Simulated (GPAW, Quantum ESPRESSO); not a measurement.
A GPAW input for a self-consistent single point of a (001) slab of Pd (cut from a parent of space group no. 225; 4 atoms in the cell) (DFT PBE, plane waves, GPAW PAW datasets PBE (gpaw-data 1.0.1)):

```python
from ase import Atoms
from ase.units import GPa
from gpaw import GPAW

atoms = Atoms(['Pd', 'Pd', 'Pd', 'Pd'],
              cell=[[2.714827, 0.000000, 0.000000],
                    [-2.714827, 2.714827, 0.000000],
                    [0.000000, 0.000000, 21.876000]],
              scaled_positions=[[0.000000, 0.000000, 0.455234],
                                [1.000000, 0.500000, 0.365698],
                                [0.000000, 0.000000, 0.634302],
                                [1.000000, 0.500000, 0.544766]],
              pbc=True)

calc = GPAW(mode={'name': 'pw', 'ecut': 550},
            xc='PBE',
            kpts=(11, 11, 1),
            occupations={'name': 'fermi-dirac', 'width': 0.05},
            nbands=-10,
            convergence={'density': 1e-05, 'energy': 1e-05},
            symmetry={'symmorphic': False, 'tolerance': 0.0005},
            maxiter=100)

atoms.calc = calc

energy = atoms.get_potential_energy()
print('Energy (eV):', round(energy, 6))
forces = atoms.get_forces()
print('Forces (eV/Ang):')
print(forces.round(5))
stress = atoms.get_stress()
print('Stress (GPa, Voigt):', (stress / GPa).round(4))
```

Problem. Write the same calculation as an input for Quantum ESPRESSO.

Solution. One input that does it (others would too):

```fortran
&control
    calculation = 'scf'
    prefix = 'scf'
    outdir = './tmp/'
    pseudo_dir = './'
    tprnfor = .true.
    tstress = .true.
/
&system
    ibrav = 0
    nat = 4
    ntyp = 1
    ecutwfc = 40
    ecutrho = 320
    occupations = 'smearing'
    smearing = 'fermi-dirac'
    degauss = 0.0036749
/
&electrons
    conv_thr = 1.0d-10
    mixing_beta = 0.3
/
ATOMIC_SPECIES
Pd   106.4200  pd_pbe_v1.4.uspp.F.UPF
CELL_PARAMETERS angstrom
   2.71482700     0.00000000     0.00000000
  -2.71482700     2.71482700     0.00000000
   0.00000000     0.00000000    21.87600000
ATOMIC_POSITIONS crystal
Pd    0.00000000    0.00000000    0.45523400
Pd    1.00000000    0.50000000    0.36569800
Pd    0.00000000    0.00000000    0.63430200
Pd    1.00000000    0.50000000    0.54476600
K_POINTS automatic
11 11 1  0 0 0
```

Basis settings and potentials, where a program has them, do not carry over. This input uses DFT, PBE, plane waves, GBRV 1.5 ultrasoft (PBE) pseudopotentials.

The starting cell comes from a database of computed structures (which also holds hypothetical and non-ambient phases and stackings), without a prior relaxation at this level. The slab is cut from that crystal, and its faces are unrelaxed. Its lattice was rescaled in the plane by a random factor within 2.5 % of one.
